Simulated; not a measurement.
A self-consistent single point of NaBr (Fm-3m, 2 atoms in the cell) with the unnamed code.

Computed with PBE, PAW files (plane waves; the unnamed code).

```yaml
crystal:
  lattice:
    - [0.00000, 2.91741, 2.91741]
    - [2.91741, 0.00000, 2.91741]
    - [2.91741, 2.91741, 0.00000]
  atoms:
    - { symbol: Na, position: [0.00000, 0.00000, 0.00000] }
    - { symbol: Br, position: [0.50000, 0.50000, 0.50000] }
```

Reference input (self-consistent single point, DFT, HSE06, plane waves, PAW files made with PBE): basis.ecutwfc = 420 eV; kpoints.mp_grid.grid = 7 7 7; hamiltonian.xc = hse06; hamiltonian.pseudopotentials = {kind: paw} (the program's default PAW files); scf.occupations.method = fixed. This run's input differs from it in these lines:

Unnamed-code input:
```diff
@@ -14,3 +14,3 @@
 hamiltonian:
-  xc: hse06
+  xc: pbe
   pseudopotentials:
```

Output, abridged:

```
SCF iter   1: F=—  HF=-4273.527596 eV  |F-HF|=—  |Δ(HF+E_count)|=         —  Δρ=6.25e-2  dr2=1.52e0  ethr=3.10e-3  ⟨swp⟩=4.5  Hψ=1288  notcnv=0  defer=32
all-band conjugate gradients solve this SCF's bands
preconditioner: auto → none
SCF iter   2: F=—  HF=-4272.757725 eV  |F-HF|=—  |Δ(HF+E_count)|=   7.70e-1  Δρ=1.21e-2  dr2=7.99e-2  ethr=3.10e-3  ⟨swp⟩=2.9  Hψ=668  notcnv=0  defer=36
SCF iter   3: F=—  HF=-4272.739522 eV  |F-HF|=—  |Δ(HF+E_count)|=   1.82e-2  Δρ=4.40e-3  dr2=8.09e-3  ethr=4.99e-4  ⟨swp⟩=3.0  Hψ=423  notcnv=0  defer=37
SCF iter   4: F=—  HF=-4272.740340 eV  |F-HF|=—  |Δ(HF+E_count)|=   8.18e-4  Δρ=8.50e-4  dr2=5.35e-4  ethr=5.06e-5  ⟨swp⟩=2.2  Hψ=449  notcnv=0  defer=37
SCF iter   5: F=—  HF=-4272.740376 eV  |F-HF|=—  |Δ(HF+E_count)|=   3.64e-5  Δρ=1.71e-4  dr2=1.30e-5  ethr=3.34e-6  ⟨swp⟩=2.1  Hψ=372  notcnv=0  defer=37
SCF iter   6: F=—  HF=-4272.740433 eV  |F-HF|=—  |Δ(HF+E_count)|=   5.68e-5  Δρ=1.40e-5  dr2=1.30e-7  ethr=8.11e-8  ⟨swp⟩=2.0  Hψ=359  notcnv=0  defer=36
SCF iter   7: F=-4272.740433 eV  HF=-4272.740433 eV  |F-HF|=6.89e-10  |Δ(HF+E_count)|=   2.41e-8  Δρ=1.20e-6  dr2=4.88e-10  ethr=6.25e-10  ⟨swp⟩=7.0  Hψ=1167  notcnv=0
SCF 1 converged in 7 iterations: F = -4272.740433 eV  dr2 = 4.88e-10
Free energy (F): -4272.740433 eV
Internal energy: -4272.740433 eV  (E = F + TS)
E sigma→0 (E₀):  -4272.740433 eV
Fermi energy:    1.974662 eV
--- Forces (eV/Å), atoms counted from 1 ---
  atom   1  Na    -0.00000000    -0.00000000    -0.00000000
  atom   2  Br     0.00000000    -0.00000000     0.00000000
--- Stress (GPa, compression-positive) ---
        2.495398       0.000000      -0.000000
       -0.000000       2.495398       0.000000
       -0.000000       0.000000       2.495398
  P = ⅓ Tr σ = 2.4954 GPa (24.954 kbar)
  The stress holds the Pulay correction. Without it, at fixed plane waves, as pw.x and ABINIT print it: P = 2.4891 GPa
```

The run converged in 7 iterations. Against the reference run the pressure goes from 1.96 to 2.50 GPa and the gap on the mesh goes from 5.602 to 4.373 eV.

The starting cell comes from a database of computed structures (which also holds hypothetical and non-ambient phases and stackings), without a prior relaxation at this level. Its lattice was rescaled by a random factor within 2.5 % of one. The unnamed code's pressure includes its estimate of the finite-basis (Pulay) stress.
